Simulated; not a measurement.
Base system: InSb in the zinc blende structure (space group F-43m, No. 216; a = 6.450 Å). Axes: x, y, z lie along the cube axes.

Structures relaxed with LDA (plane waves to 420 eV, PAW, spin-orbit coupling left out).

Base:

Simulated powder pattern, Co Kα, λ = 1.79026 Å (kinematic, ideal powder, no thermal factors, no anomalous dispersion; the 10 strongest lines at most, above 2 %, up to 2θ = 90°):

```tsv
2θ (°)	I/Imax (%)	hkl
27.82	100	(111)
46.23	77	(220)
54.81	47	(311)
67.44	13	(400)
74.45	19	(331)
85.67	27	(422)
```

It is then changed as follows: biaxial strain +2.50 %, plane normal [001], relaxed out of plane (Cartesian); in-plane vectors clamped, the third vector and the atoms free.

After the change:

Simulated powder pattern, Co Kα, λ = 1.79026 Å (kinematic, ideal powder, no thermal factors, no anomalous dispersion; the 10 strongest lines at most, above 2 %, up to 2θ = 90°):

```tsv
2θ (°)	I/Imax (%)	hkl
27.64	100	(111)
45.04	27	(202)
46.36	50	(220)
53.66	33	(311)
55.99	14	(131)
65.59	9.0	(400)
74.57	12	(331)
84.06	19	(422)
86.92	8.7	(242)
89.67	8.2	(511)
```

The indices refer to the base's conventional cell; after the change its axes are relabelled, so that the second index belongs to the plane normal and the first and third to the in-plane axes. One index is shown for lines that coincide. The space group is now I-4m2 (No. 119).

Stability against distortions was not tested. The final runs are not spin-polarised.

The program is a first-principles code.
